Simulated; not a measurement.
Response to strain in CdS

Take CdS in the wurtzite structure (space group P6_3mc, No. 186; a = 4.1962 Å, c = 6.8295 Å) as the base. Axes: x lies along a and z along c of the hexagonal cell.

Strains are applied to the relaxed cell with all other cell strains held at zero, and any free atomic positions relax.

Level of theory: PBE, PAW, 420 eV (no SOC).

Candidates:
(a) uniaxial strain ε_zz = +3.00 %
(b) uniaxial strain ε_zz = +2.40 %
(c) uniaxial strain ε_zz = +0.60 %
(d) uniaxial strain ε_zz = +1.80 %

Notes on the quantities. energy relative to the base: free energy F.

**Question.** Roughly how far does each lie above the base in energy, in meV/atom? List them highest first.

**Answer.** (a) uniaxial strain ε_zz = +3.00 % (+6.2 meV/atom), (b) uniaxial strain ε_zz = +2.40 % (+4.0 meV/atom), (d) uniaxial strain ε_zz = +1.80 % (+2.3 meV/atom), (c) uniaxial strain ε_zz = +0.60 % (+0.3 meV/atom)

No phonon test of stability was made.
